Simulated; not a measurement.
Base system: YN in the rock salt structure (space group Fm-3m, No. 225; a = 4.856 Å). Axes: x, y, z lie along the cube axes.

Modification: uniaxial strain ε_yy = +1.38 %, all other strain components held at zero, atoms relaxed at fixed cell.

Levels (PAW, earlier PAW set): PBEsol (420 eV, no spin-orbit coupling); r2SCAN (500 eV, no spin-orbit coupling); HSE06 (420 eV, spin-orbit coupling left out); PBEsol+SOC (420 eV, spin-orbit coupling included); HSE06+SOC (420 eV, noncollinear with spin-orbit coupling).

One geometry, relaxed with PBEsol, under each level:

The valence-band top lists the three highest levels at Γ (Kramers pairs under SOC), from the VBM.

```csv
level,band gap,lowest conduction level above the VBM at special points,valence-band top at Γ,electron mass,pressure
PBEsol,0.07 eV,X 0.07 eV; M 0.11 eV; S₀ 2.53 eV; S 2.53 eV,"0.00, 0.00, -0.06 eV",–,-2.21 GPa
r2SCAN,0.53 eV,X 0.53 eV; M 0.57 eV; S₀ 2.99 eV; S 2.99 eV,–,"1.3 mₑ along k, 0.14 mₑ across (at X)",1.89 GPa
HSE06,[?],[?],–,–,–
PBEsol+SOC,zero,–,–,–,-2.2 GPa
HSE06+SOC,[?],[?],[?],–,–
```

Question: Give the withheld HSE06 and HSE06+SOC results.

Answer: 
- HSE06, band gap: 1.05 eV
- HSE06, lowest conduction level above the VBM at special points: X 1.05 eV; M 1.09 eV; S₀ 3.65 eV; Γ 4.22 eV
- HSE06+SOC, band gap: 1.02 eV
- HSE06+SOC, lowest conduction level above the VBM at special points: X 1.02 eV; M 1.06 eV; S₀ 3.62 eV; Γ 4.20 eV
- HSE06+SOC, valence-band top at Γ: 0.00, -0.03, -0.09 eV

Single points use the geometry relaxed with PBEsol. Their cutoffs differ, which shifts pressures a little. HSE06 gaps are upper bounds (no full band path). Differences between runs with and without spin-orbit coupling are approximate. Masses are band curvatures over ±0.01 Å⁻¹ around the edge. Along k means along the line from Γ to the band edge. No phonon test of stability was made. Gaps under 0.05 eV, about the width of the smearing, are given as zero. A zero or small gap of YN can be the functional's error rather than a property of the material. k-point labels follow each cell's own Brillouin zone.
